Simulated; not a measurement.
Given:

End structure of the (110) surface of CoAl in its 1x1 cell (cut with top plane Al + Co, bottom plane Al + Co), outermost plane spacing 2.02 Å in the ideal cut:

```
CELL_PARAMETERS angstrom
      2.85195     0.00000     0.00000
      0.00000     4.03327     0.00000
      0.00000     0.00000    30.50000
ATOMIC_POSITIONS crystal
  Al 0.00000 0.50000 0.26504
  Co 0.50000 0.00000 0.27111
  Al 0.00000 0.00000 0.33440
  Co 0.50000 0.50000 0.33528
  Al 0.00000 0.50000 0.40053
  Co 0.50000 0.00000 0.40110
  Al 0.00000 0.00000 0.46687
  Co 0.50000 0.50000 0.46704
  Al 0.00000 0.50000 0.53313
  Co 0.50000 0.00000 0.53296
  Al 0.00000 0.00000 0.59947
  Co 0.50000 0.50000 0.59890
  Al 0.00000 0.50000 0.66560
  Co 0.50000 0.00000 0.66472
  Al 0.00000 0.00000 0.73496
  Co 0.50000 0.50000 0.72889
```

Slab: 16 atoms, Al8Co8, 14.1 Å thick at the start; k 13x9x1, smearing 0.1 eV, dipole-corrected; all atoms relaxed; held to the start's symmetry, so lower structures may exist; no spin (magnetic order not tried), no spin-orbit, no U.

Give the work function of the top face at the level PBE.

4.84 eV

What surface energy (mean of both faces) does PBE give?

2.14 J/m²
